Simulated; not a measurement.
A periodic model of molten Ti₁₀Al₁₂O₃₈: The frame is taken from the liquid, at a set temperature of 3000 K (mean kinetic temperature of the stretch 2769 K), run with the CHGNet potential and a short-range wall. O atoms were pushed apart under 1.9 Å during the dynamics, to hinder bonds among them. The volume is set by the preparation, not predicted. It is a model cell: composition and starting density were chosen by hand, and all elements were melted together. The stretch lasted under a few ps.

```
CELL_PARAMETERS angstrom
      9.06602     0.00000     0.00000
      0.00000     9.06602     0.00000
      0.00000     0.00000     9.06602
ATOMIC_POSITIONS crystal
  Ti 0.58448 0.92107 0.24423
  Ti 0.02520 0.28213 0.04752
  Ti 0.07637 0.46895 0.73268
  Ti 0.84334 0.86293 0.96964
  Ti 0.36674 0.60073 0.75432
  Ti 0.13109 0.64473 0.33576
  Ti 0.19328 0.92975 0.15076
  Ti 0.54008 0.76766 0.59725
  Ti 0.86760 0.12521 0.62140
  Ti 0.33200 0.39066 0.18866
  Al 0.14409 0.81687 0.77699
  Al 0.86608 0.58196 0.54261
  Al 0.70538 0.28868 0.15325
  Al 0.59432 0.30276 0.91580
  Al 0.16086 0.11768 0.49059
  Al 0.47055 0.13044 0.58893
  Al 0.34723 0.42236 0.50185
  Al 0.86269 0.05658 0.29406
  Al 0.61355 0.02412 0.85164
  Al 0.75953 0.58744 0.18811
  Al 0.20302 0.18255 0.79583
  Al 0.47743 0.77048 0.99158
  O  0.34027 0.79117 0.69147
  O  0.79889 0.39119 0.01723
  O  0.41872 0.44559 0.34474
  O  0.78118 0.93588 0.15987
  O  0.99889 0.68850 0.63560
  O  0.05326 0.21375 0.60301
  O  0.69620 0.63646 0.66829
  O  0.15653 0.49487 0.51618
  O  0.08103 0.31778 0.86789
  O  0.41795 0.62052 0.55855
  O  0.60722 0.00026 0.59159
  O  0.60970 0.14678 0.26985
  O  0.74914 0.45101 0.30738
  O  0.16033 0.57851 0.86054
  O  0.63256 0.83732 0.42114
  O  0.94970 0.60420 0.30238
  O  0.87991 0.68196 0.01706
  O  0.27170 0.60101 0.15327
  O  0.30971 0.37854 0.71062
  O  0.13487 0.37094 0.21941
  O  0.19846 0.10457 0.97772
  O  0.49452 0.19041 0.77775
  O  0.68615 0.82871 0.84883
  O  0.89884 0.99299 0.47237
  O  0.69070 0.15577 0.97036
  O  0.35210 0.22160 0.44695
  O  0.95302 0.01499 0.76552
  O  0.28451 0.04805 0.63769
  O  0.44933 0.94404 0.92044
  O  0.49275 0.34983 0.07741
  O  0.85669 0.38776 0.61148
  O  0.63652 0.73133 0.14077
  O  0.05848 0.87911 0.00365
  O  0.89164 0.19973 0.20135
  O  0.12630 0.83423 0.33361
  O  0.14491 0.08362 0.25964
  O  0.49082 0.61324 0.88795
  O  0.39213 0.83701 0.17233
```

Method: PBE, scalar-relativistic without spin-orbit coupling (plane waves to 420 eV, PAW). Sampling: the zone centre alone; Fermi-Dirac width 0.1 eV; no spin polarisation.

Q: What static pressure (without the ions' kinetic part) does the frame have on this sampling and cutoff?

A: 9.4 kbar

Q: Give the DFT forces beside those of the CHGNet potential, and the mean absolute difference of the components.

A: 
| atom | Fx | Fy | Fz | Fx CHGNet | Fy CHGNet | Fz CHGNet |
|---|---|---|---|---|---|---|
| Ti1 | 0.08 | -0.55 | 0.35 | -0.02 | -0.21 | 1.31 |
| Ti2 | -0.59 | -0.67 | 7.20 | -0.56 | -0.72 | 7.36 |
| Ti3 | -1.04 | -0.19 | -6.14 | -1.44 | -0.09 | -6.36 |
| Ti4 | 1.07 | -3.16 | 1.41 | 1.14 | -2.04 | 0.88 |
| Ti5 | -4.80 | -4.07 | -0.53 | -4.57 | -3.38 | -0.74 |
| Ti6 | 2.14 | -3.30 | -0.94 | 2.07 | -3.45 | -1.04 |
| Ti7 | 0.99 | 0.08 | -0.40 | 0.76 | 0.29 | -0.80 |
| Ti8 | 7.19 | 1.18 | -0.57 | 6.18 | 1.15 | 0.16 |
| Ti9 | 1.02 | -0.18 | 0.64 | 0.58 | -0.03 | 0.75 |
| Ti10 | -0.77 | 3.17 | -0.40 | -0.96 | 2.61 | -0.48 |
| Al11 | -1.54 | -0.31 | -0.35 | -1.19 | -0.48 | -0.48 |
| Al12 | -2.72 | -1.57 | 0.19 | -2.27 | -1.50 | 0.56 |
| Al13 | 0.28 | -0.79 | 4.54 | 0.13 | -1.01 | 4.08 |
| Al14 | -1.46 | 2.01 | -1.56 | -1.68 | 1.93 | -1.73 |
| Al15 | 3.87 | -0.91 | -3.61 | 4.06 | -1.34 | -3.73 |
| Al16 | -2.53 | 0.11 | -0.10 | -2.39 | 0.36 | -0.12 |
| Al17 | -3.33 | -0.95 | 4.70 | -2.85 | -0.86 | 4.38 |
| Al18 | -1.36 | -4.28 | 1.25 | -1.26 | -4.21 | 1.98 |
| Al19 | -2.93 | -1.61 | -1.07 | -2.57 | -1.33 | -1.18 |
| Al20 | 2.43 | 2.13 | -2.70 | 2.46 | 1.88 | -2.71 |
| Al21 | 1.93 | -1.60 | -1.15 | 2.06 | -1.78 | -1.32 |
| Al22 | 2.10 | 0.88 | 3.60 | 1.56 | 1.29 | 2.71 |
| O23 | -3.59 | 1.64 | 3.22 | -3.31 | 1.56 | 2.98 |
| O24 | -0.02 | 1.03 | -0.99 | 0.31 | 0.83 | -1.09 |
| O25 | 3.00 | 1.88 | -3.42 | 2.81 | 1.98 | -2.78 |
| O26 | 1.24 | 1.00 | 0.88 | 1.13 | 0.83 | 0.84 |
| O27 | 1.56 | 0.53 | 1.86 | 1.86 | 0.55 | 1.70 |
| O28 | 0.24 | 0.73 | 0.98 | -0.13 | 1.08 | 1.19 |
| O29 | -1.24 | 1.45 | -3.43 | -1.66 | 1.52 | -3.31 |
| O30 | 0.31 | 0.58 | -0.15 | 0.42 | 0.60 | -0.50 |
| O31 | -0.70 | 0.35 | -1.63 | -0.73 | 0.43 | -1.88 |
| O32 | 0.63 | -4.31 | -2.57 | 0.79 | -4.23 | -2.72 |
| O33 | 0.80 | 1.52 | 3.04 | 0.55 | 1.07 | 2.89 |
| O34 | 0.91 | -2.47 | 0.13 | 1.07 | -2.70 | -0.13 |
| O35 | -2.36 | -2.76 | 0.17 | -2.31 | -2.25 | 0.13 |
| O36 | 2.04 | 4.10 | 0.21 | 2.00 | 4.09 | 0.37 |
| O37 | -1.39 | -1.40 | -1.67 | -1.30 | -1.38 | -2.58 |
| O38 | -1.58 | 1.12 | 0.99 | -1.41 | 1.05 | 0.99 |
| O39 | -0.80 | -0.13 | 0.23 | -0.82 | -0.62 | 0.59 |
| O40 | -0.94 | -1.14 | 1.15 | -0.81 | -0.78 | 1.25 |
| O41 | -0.52 | 0.90 | 0.04 | -0.73 | 0.73 | 0.06 |
| O42 | -2.13 | -1.75 | -3.01 | -2.11 | -1.40 | -2.85 |
| O43 | -0.55 | 2.09 | -0.03 | -0.83 | 1.84 | 0.42 |
| O44 | 1.75 | 1.48 | 0.17 | 1.63 | 1.11 | 0.37 |
| O45 | -0.01 | 2.85 | -0.03 | -0.13 | 2.68 | -0.09 |
| O46 | 0.29 | 1.73 | -0.02 | 0.45 | 1.93 | -0.82 |
| O47 | 1.33 | -2.46 | -0.03 | 1.52 | -2.35 | 0.23 |
| O48 | -0.41 | -0.71 | 1.55 | -0.64 | -0.52 | 1.59 |
| O49 | -0.88 | -0.26 | 0.00 | -1.02 | -0.34 | 0.27 |
| O50 | -2.16 | 0.52 | 1.16 | -2.15 | 0.65 | 1.03 |
| O51 | -0.06 | 0.04 | 0.09 | 0.21 | -0.29 | 0.31 |
| O52 | 2.35 | -0.60 | -2.32 | 2.31 | -0.60 | -2.34 |
| O53 | 0.58 | 0.83 | 1.01 | 0.99 | 0.49 | 0.93 |
| O54 | -2.28 | -0.53 | -0.75 | -2.02 | -0.60 | -0.58 |
| O55 | 1.90 | -0.76 | -1.64 | 1.59 | -0.85 | -0.93 |
| O56 | 1.10 | 4.58 | -3.62 | 1.25 | 4.50 | -3.73 |
| O57 | 0.50 | 0.92 | -0.23 | 0.50 | 0.85 | -0.02 |
| O58 | -0.27 | 0.68 | 2.39 | -0.44 | 0.77 | 2.35 |
| O59 | 1.68 | -1.07 | 1.67 | 2.02 | -1.20 | 2.26 |
| O60 | -0.34 | 2.39 | 0.23 | -0.10 | 1.93 | 0.12 |
(forces in eV/Å)
Mean absolute difference 0.231 eV/Å against an r.m.s. DFT component of 2.02 eV/Å.
